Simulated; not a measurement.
# KI, response to strain

Take KI in the rock salt structure (space group Fm-3m, No. 225; a = 7.182 Å) as the base. Axes: x, y, z lie along the cube axes.

Strains are applied to the cell and any free atomic positions relax; under biaxial strain the out-of-plane vector relaxes too.

Calculations: unnamed code, PBE, PAW, cutoff 420 eV, no spin-orbit coupling.

Notes on the quantities. energy relative to the base: free energy F.

```json
[
 {"biaxial strain, plane normal [111], relaxed out of plane (%)": "0", "energy relative to the base (meV/atom)": "0.0"},
 {"biaxial strain, plane normal [111], relaxed out of plane (%)": "0.42", "energy relative to the base (meV/atom)": "0.1"},
 {"biaxial strain, plane normal [111], relaxed out of plane (%)": "0.83", "energy relative to the base (meV/atom)": "0.3"},
 {"biaxial strain, plane normal [111], relaxed out of plane (%)": "1.25", "energy relative to the base (meV/atom)": "0.7"},
 {"biaxial strain, plane normal [111], relaxed out of plane (%)": "1.67", "energy relative to the base (meV/atom)": "?"},
 {"biaxial strain, plane normal [111], relaxed out of plane (%)": "2.08", "energy relative to the base (meV/atom)": "1.8"},
 {"biaxial strain, plane normal [111], relaxed out of plane (%)": "2.5", "energy relative to the base (meV/atom)": "2.6"}
]
```

Question: Fit ΔE = Aε² + Bε³ (ε in %) to the rows shown and predict the withheld row.

Answer: Least squares on the printed values gives A = 0.456 and B = -0.017 meV/atom (largest residual 0.0 meV/atom); this predicts 1.2 meV/atom, and the run gives 1.2 meV/atom, in agreement.

No phonon test of stability was made.
